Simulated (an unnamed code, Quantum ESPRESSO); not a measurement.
An unnamed-code input for a self-consistent single point of NbVCr (P1, 6 atoms in the cell) (DFT, PBEsol, plane waves, PAW files made with PBE):

Unnamed-code input:
```yaml
crystal:
  lattice:
    - [-2.46241500, 2.52026500, 3.50740500]
    - [2.46241500, -2.52026500, 3.50740500]
    - [2.46241500, 2.52026500, -3.50740500]
  atoms:
    - { symbol: Nb, position: [0.12955500, 0.37330500, 0.74589200] }
    - { symbol: Nb, position: [0.87046700, 0.61463400, 0.23638200] }
    - { symbol: V, position: [0.48267600, 0.01649400, 0.50247900] }
    - { symbol: V, position: [0.00660200, 0.00138500, 0.00207600] }
    - { symbol: Cr, position: [0.52016400, -0.00592100, 0.01184800] }
    - { symbol: Cr, position: [0.49053600, 0.50010400, 0.50132300] }
basis:
  ecutwfc: 420.0
kpoints:
  mp_grid:
    grid: [5, 5, 5]
hamiltonian:
  xc: pbesol
  pseudopotentials:
    paw: { folder: ./paw }
    kind: paw
scf:
  occupations:
    method: fermi_dirac
    width: 0.1
output:
  forces: true
  eigenvalues: true
  stress: true
```

Question: Give the Quantum ESPRESSO input for the same structure, mesh, smearing and functional.

Answer: One input that does it (others would too):

```fortran
&control
  calculation = 'scf'
  outdir = './tmp'
  pseudo_dir = './'
  tprnfor = .true.
  tstress = .true.
/
&system
  ibrav = 0
  nat = 6
  ntyp = 3
  ecutwfc = 50
  ecutrho = 400
  occupations = 'smearing'
  smearing = 'fd'
  degauss = 0.0073499
/
&electrons
  conv_thr = 1.0d-10
/
ATOMIC_SPECIES
Nb    92.9064  nb_pbesol_v1.uspp.F.UPF
V     50.9415  v_pbesol_v1.4.uspp.F.UPF
Cr    51.9961  cr_pbesol_v1.5.uspp.F.UPF
ATOMIC_POSITIONS crystal
Nb    0.12955500    0.37330500    0.74589200
Nb    0.87046700    0.61463400    0.23638200
V     0.48267600    0.01649400    0.50247900
V     0.00660200    0.00138500    0.00207600
Cr    0.52016400   -0.00592100    0.01184800
Cr    0.49053600    0.50010400    0.50132300
K_POINTS automatic
5 5 5  0 0 0
CELL_PARAMETERS angstrom
  -2.46241500     2.52026500     3.50740500
   2.46241500    -2.52026500     3.50740500
   2.46241500     2.52026500    -3.50740500
```

Basis settings and potentials, where a program has them, do not carry over. This input uses DFT, PBEsol, plane waves, GBRV 1.5 ultrasoft (PBESOL) pseudopotentials.

The starting cell comes from a database of computed structures (which also holds hypothetical and non-ambient phases and stackings), without a prior relaxation at this level. For this run, on top of that: atoms moved at random.
